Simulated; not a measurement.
Consider Mg$_{2}$FeH$_{6}$ (space group Fm-3m, No. 225; a = 6.344 Å). Axes: x, y, z lie along the cube axes.

The values are results of PBEsol, PAW, 420 eV (spin-orbit coupling left out), not measurements.

Before the change:

Volume per atom: 7.09 Å³
Pressure: 0.01 GPa

Modification: tensile biaxial strain of 4.61 % in the plane normal to [110], as in epitaxy on a mismatched substrate; the out-of-plane cell vector and the atoms relax.

Q: Predict the new volume per atom.

A: The volume per atom goes up by 0.52 Å³, from 7.09 Å³ to 7.61 Å³.

Q: Estimate the effect on the pressure.

A: The pressure decreases by 4.88 GPa (0.01 GPa → -4.88 GPa).

A biaxial case was relaxed in a doubled cell and then solved in the primitive one. No symmetry-breaking start was tried, so stability is untested. So far from ambient conditions the real material may have changed phase. Starting moments died away in a run here; a magnetic solution may still exist. Run without spin polarisation: Mg2FeH6.
